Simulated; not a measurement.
## A computed series for GaSe: element substitutions

Consider GaSe in the beta-GaS type structure (space group P6_3/mmc, No. 194; a = 3.705 Å, c = 15.508 Å; layered, stacked along the Cartesian z axis).

Each row replaces one element on all its sites; cell and atoms are relaxed.

Computed with PBEsol-D3(BJ) (PAW; 420 eV plane waves; no spin-orbit coupling).

```
change   volume per atom  band gap  c/a ratio
-------  ---------------  --------  ---------
base            23.04 Å³   0.82 eV      4.186
Ga → Ge         26.23 Å³      zero      5.321
Ga → As         21.32 Å³      zero      5.070
Se → S          20.34 Å³   1.29 eV      4.256
```

Whether these cells are dynamically stable was not tested. As relaxed here, GeSe and AsSe are hypothetical phases, not in the database extracts checked. All final runs are without spin polarisation. GeSe and AsSe changed shape or symmetry markedly on relaxing and may have left the parent's structure type. Gaps under 0.05 eV, about the width of the smearing, are given as zero. A zero or small gap of GeSe can be the functional's error rather than a property of the material.
